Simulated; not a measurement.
Defect: interstitial H in RbAlF4 (P4/mbm), charge state +1. The step: a concerted move, in which H travels most; the atom moves 2.55 Å along (-0.25, -0.25, 0.27) of the unit cell; the moving atom starts with neighbours 2 F at 1.15, F at 2.19 Å and ends with F at 1.05, F at 1.26 Å. DFT values are from the program (plane-wave PAW, 420 eV unless said) in a cell of 96 host sites, spin-restricted, static, with no finite-size correction. The charge state is imposed; whether it is stable for some Fermi level was not computed. Sites that were not tried may lie lower. For the PBE band: the saddle point's order was not checked.

```
Level                                                              Forward barrier (eV)  Cost of the band or of the saddle's single point
-----------------------------------------------------------------  --------------------  ------------------------------------------------
CHGNet universal potential (has no charge state), its own band                     0.99                                                 -
PBE, the Γ point alone, band relaxed                                               0.89                    around 40 core-minutes (rough)
PBE, a 2×2×2 k-point mesh shifted by half a step, same geometries                  0.89                            roughly 6 core-minutes
r2SCAN at 500 eV, the Γ point alone, same geometries                                ___                     very roughly 2.2 core-minutes
```

Question: Some entries are withheld; supply them.

Answer: 
- r2SCAN at 500 eV, the Γ point alone, same geometries, Forward barrier (eV): 0.86

The program is a code for electronic structure.
